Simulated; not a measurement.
A thermal frame of MoTe2 (2H layers), cell Te48Mo24, started from the crystal [in the run: it stayed crystalline; mean temperature 422 K (target 420 K); density 7.74 g/cm³], from MD with PBE + D3(BJ), large-core Te at 420 K. All values below come from PBE + D3(BJ), large-core Te (plane waves, PAW).

* **plane-wave cutoff**: 420 eV
* **k-points**: Γ only
* **Fermi-Dirac width**: 0.036 eV
* **spin**: not polarised; no spin-orbit coupling

A check of the k-sampling: on the last frame of the same run a denser mesh moved the PBE + D3(BJ), large-core Te forces by 0.065 eV/Å rms, the static pressure by -0.32 GPa and the free energy by -17 meV/atom.

```
CELL_PARAMETERS angstrom
     10.52127     0.00000     0.00000
      0.00000    12.21117     0.00000
      0.00000     0.00000    14.06651
ATOMIC_POSITIONS crystal
  Mo 0.16654 0.08060 0.75692
  Mo 0.01826 0.15096 0.25032
  Mo 0.33394 0.33665 0.74952
  Mo 0.19413 0.40581 0.24397
  Te 0.18341 0.06788 0.37382
  Te 0.00655 0.18429 0.87864
  Te 0.01104 0.16750 0.61592
  Te 0.17944 0.06367 0.11789
  Te 0.35431 0.31519 0.37255
  Te 0.17641 0.41720 0.88256
  Te 0.17854 0.42327 0.61881
  Te 0.02706 0.31413 0.12415
  Mo 0.18309 0.58155 0.74549
  Mo 0.01281 0.64792 0.24034
  Mo 0.34011 0.84080 0.74570
  Mo 0.17911 0.89578 0.24483
  Te 0.17501 0.57458 0.37784
  Te 0.00879 0.65524 0.87460
  Te 0.00291 0.66767 0.62185
  Te 0.18699 0.57662 0.11499
  Te 0.35369 0.82090 0.36937
  Te 0.17127 0.91488 0.87826
  Te 0.17187 0.91543 0.62081
  Te 0.00414 0.82138 0.11437
  Mo 0.51207 0.07982 0.75158
  Mo 0.35898 0.15214 0.24093
  Mo 0.66579 0.33132 0.74846
  Mo 0.51606 0.39499 0.24070
  Te 0.52189 0.06047 0.37466
  Te 0.33252 0.17714 0.87539
  Te 0.34899 0.15983 0.63499
  Te 0.52465 0.06384 0.11470
  Te 0.67527 0.32792 0.37130
  Te 0.49157 0.40441 0.87707
  Te 0.49648 0.41347 0.62448
  Te 0.34943 0.31163 0.10553
  Mo 0.50712 0.58656 0.74862
  Mo 0.33741 0.65138 0.24572
  Mo 0.67488 0.83298 0.74430
  Mo 0.52129 0.90056 0.23596
  Te 0.51358 0.56051 0.36439
  Te 0.33870 0.66897 0.87260
  Te 0.33253 0.65072 0.61303
  Te 0.50687 0.56328 0.11992
  Te 0.68447 0.81863 0.37690
  Te 0.51924 0.91198 0.87746
  Te 0.51073 0.91350 0.62013
  Te 0.35668 0.81838 0.11145
  Mo 0.84527 0.08925 0.75222
  Mo 0.68550 0.14664 0.24734
  Mo 0.00566 0.33398 0.74489
  Mo 0.85189 0.39538 0.24188
  Te 0.84057 0.06026 0.37894
  Te 0.68013 0.16111 0.88427
  Te 0.67584 0.16721 0.61865
  Te 0.85411 0.07112 0.12008
  Te 0.03007 0.32633 0.37748
  Te 0.83192 0.40984 0.87289
  Te 0.83753 0.41568 0.61794
  Te 0.68704 0.31216 0.11624
  Mo 0.84008 0.58073 0.74415
  Mo 0.67921 0.64483 0.24339
  Mo 0.01601 0.83415 0.74525
  Mo 0.84796 0.89832 0.24553
  Te 0.84732 0.57376 0.36810
  Te 0.67321 0.67214 0.87793
  Te 0.68491 0.65730 0.61317
  Te 0.85867 0.54894 0.11102
  Te 0.02883 0.82414 0.37184
  Te 0.83855 0.91516 0.86924
  Te 0.84207 0.92289 0.61974
  Te 0.68776 0.81264 0.10930
```

Q: Give the forces on all atoms (eV/Å), the Kohn-Sham gap at the supercell's Γ point.

A: 
```json
[
 {"atom": "Mo1", "Fx Fy Fz": "0.050 0.496 -1.430"},
 {"atom": "Mo2", "Fx Fy Fz": "-0.416 -0.159 0.433"},
 {"atom": "Mo3", "Fx Fy Fz": "-0.483 -0.349 -0.476"},
 {"atom": "Mo4", "Fx Fy Fz": "-0.082 0.137 0.260"},
 {"atom": "Te5", "Fx Fy Fz": "0.673 -0.015 -0.237"},
 {"atom": "Te6", "Fx Fy Fz": "-0.035 -1.510 0.528"},
 {"atom": "Te7", "Fx Fy Fz": "0.041 -0.146 0.575"},
 {"atom": "Te8", "Fx Fy Fz": "0.323 0.313 0.201"},
 {"atom": "Te9", "Fx Fy Fz": "-0.018 -0.001 0.023"},
 {"atom": "Te10", "Fx Fy Fz": "-0.719 0.316 -0.570"},
 {"atom": "Te11", "Fx Fy Fz": "-0.684 -1.145 -0.564"},
 {"atom": "Te12", "Fx Fy Fz": "-0.025 0.131 -0.741"},
 {"atom": "Mo13", "Fx Fy Fz": "-1.799 -0.206 1.118"},
 {"atom": "Mo14", "Fx Fy Fz": "0.355 0.799 0.260"},
 {"atom": "Mo15", "Fx Fy Fz": "0.166 -1.291 0.476"},
 {"atom": "Mo16", "Fx Fy Fz": "1.344 0.920 -1.353"},
 {"atom": "Te17", "Fx Fy Fz": "0.160 -0.390 -0.425"},
 {"atom": "Te18", "Fx Fy Fz": "0.102 0.782 -0.251"},
 {"atom": "Te19", "Fx Fy Fz": "0.809 -0.208 -0.551"},
 {"atom": "Te20", "Fx Fy Fz": "-0.687 -0.780 -0.630"},
 {"atom": "Te21", "Fx Fy Fz": "0.075 -0.102 0.115"},
 {"atom": "Te22", "Fx Fy Fz": "0.288 -0.134 0.535"},
 {"atom": "Te23", "Fx Fy Fz": "0.436 0.632 -0.759"},
 {"atom": "Te24", "Fx Fy Fz": "0.778 -0.585 -0.200"},
 {"atom": "Mo25", "Fx Fy Fz": "1.166 -0.133 0.918"},
 {"atom": "Mo26", "Fx Fy Fz": "-0.938 -0.756 0.473"},
 {"atom": "Mo27", "Fx Fy Fz": "0.119 -0.646 0.074"},
 {"atom": "Mo28", "Fx Fy Fz": "-0.799 -0.371 -0.652"},
 {"atom": "Te29", "Fx Fy Fz": "-0.473 0.449 -0.420"},
 {"atom": "Te30", "Fx Fy Fz": "0.608 -1.670 0.639"},
 {"atom": "Te31", "Fx Fy Fz": "-1.413 0.356 -1.443"},
 {"atom": "Te32", "Fx Fy Fz": "-0.141 0.675 -0.483"},
 {"atom": "Te33", "Fx Fy Fz": "1.015 -1.172 0.370"},
 {"atom": "Te34", "Fx Fy Fz": "1.508 1.577 0.478"},
 {"atom": "Te35", "Fx Fy Fz": "0.722 0.382 -0.780"},
 {"atom": "Te36", "Fx Fy Fz": "0.161 0.457 0.839"},
 {"atom": "Mo37", "Fx Fy Fz": "0.169 -0.672 -0.387"},
 {"atom": "Mo38", "Fx Fy Fz": "1.359 0.510 0.133"},
 {"atom": "Mo39", "Fx Fy Fz": "0.129 -0.999 -0.328"},
 {"atom": "Mo40", "Fx Fy Fz": "0.201 -0.588 1.623"},
 {"atom": "Te41", "Fx Fy Fz": "-0.468 0.606 0.935"},
 {"atom": "Te42", "Fx Fy Fz": "0.389 0.274 0.366"},
 {"atom": "Te43", "Fx Fy Fz": "1.419 1.883 -0.053"},
 {"atom": "Te44", "Fx Fy Fz": "0.165 0.326 -0.654"},
 {"atom": "Te45", "Fx Fy Fz": "-0.410 -0.622 -0.823"},
 {"atom": "Te46", "Fx Fy Fz": "-0.934 0.304 0.010"},
 {"atom": "Te47", "Fx Fy Fz": "-0.204 0.296 -0.525"},
 {"atom": "Te48", "Fx Fy Fz": "-0.853 -0.156 0.247"},
 {"atom": "Mo49", "Fx Fy Fz": "-0.231 0.471 -1.040"},
 {"atom": "Mo50", "Fx Fy Fz": "-0.315 0.743 0.017"},
 {"atom": "Mo51", "Fx Fy Fz": "0.639 0.884 -0.186"},
 {"atom": "Mo52", "Fx Fy Fz": "0.303 0.325 1.563"},
 {"atom": "Te53", "Fx Fy Fz": "0.885 0.696 -0.262"},
 {"atom": "Te54", "Fx Fy Fz": "-0.517 0.381 -0.562"},
 {"atom": "Te55", "Fx Fy Fz": "-0.056 -0.236 0.409"},
 {"atom": "Te56", "Fx Fy Fz": "0.000 -0.336 -0.127"},
 {"atom": "Te57", "Fx Fy Fz": "-0.669 -0.468 -0.538"},
 {"atom": "Te58", "Fx Fy Fz": "0.291 0.641 0.107"},
 {"atom": "Te59", "Fx Fy Fz": "-0.184 -0.432 -0.073"},
 {"atom": "Te60", "Fx Fy Fz": "-0.192 -0.068 -0.194"},
 {"atom": "Mo61", "Fx Fy Fz": "-0.308 -0.176 1.428"},
 {"atom": "Mo62", "Fx Fy Fz": "0.779 0.939 -0.995"},
 {"atom": "Mo63", "Fx Fy Fz": "-1.313 -0.555 1.031"},
 {"atom": "Mo64", "Fx Fy Fz": "0.035 0.293 0.228"},
 {"atom": "Te65", "Fx Fy Fz": "0.083 -0.864 0.403"},
 {"atom": "Te66", "Fx Fy Fz": "0.264 -0.837 -0.525"},
 {"atom": "Te67", "Fx Fy Fz": "-1.191 0.799 0.293"},
 {"atom": "Te68", "Fx Fy Fz": "-0.823 1.386 0.060"},
 {"atom": "Te69", "Fx Fy Fz": "-1.664 -1.066 0.664"},
 {"atom": "Te70", "Fx Fy Fz": "0.779 0.049 0.650"},
 {"atom": "Te71", "Fx Fy Fz": "0.275 -0.240 0.112"},
 {"atom": "Te72", "Fx Fy Fz": "-0.022 -0.139 0.641"}
]
```
- Kohn-Sham gap at the supercell's Γ point = 0.77 eV
